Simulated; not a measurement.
Adsorption energy and surface dipole of F on the 1x1 (0001) surface of TiB2 (cut with top plane 2 B), one in a 2x2 cell, started on top of a B atom, worked from the runs' numbers; total energies count from the potentials' own zero.

Calculation: r2SCAN, at the PBE geometry (plane waves to 500 eV, PAW).

Model: 45-atom slab, 9.5 Å thick at the start under the adsorbate (thin: gaps and levels are the slab's own), 5x5x1 mesh, Fermi-Dirac 0.1 eV, dipole correction, single point; on the structure that PBE left under its start's symmetry; no spin, no spin-orbit, no U, no dispersion correction. At the end it is still on top of that B atom, bonded to it alone. In PBE it is, or lies within 0.03 eV of, the lowest of the starts that converged; the order may differ at this level.

```csv
quantity,value
slab with the adsorbate,-35900.586 eV
"clean slab, same cell and mesh",-35090.301 eV
"reference, ½ F2(g)",-806.853 eV
area of the cell,31.85 Å²
change of the step from the bottom to the top vacuum level,0.364 eV
```

Question: What is the adsorption energy against this reference?

Answer: E(slab + adsorbate) − E(slab) − E(reference) = -3.43 eV, so in this state the adsorbate is more stable than in the reference, at a coverage of 3.14 a nm².

Question: What dipole does adsorption add to the slab along the outward normal (Helmholtz relation, ε₀ = 0.005526 e/(V·Å))?

Answer: p = −ε₀·A·ΔV = -0.064 e·Å = -0.31 D; its negative end points to the vacuum, which raises the vacuum level.
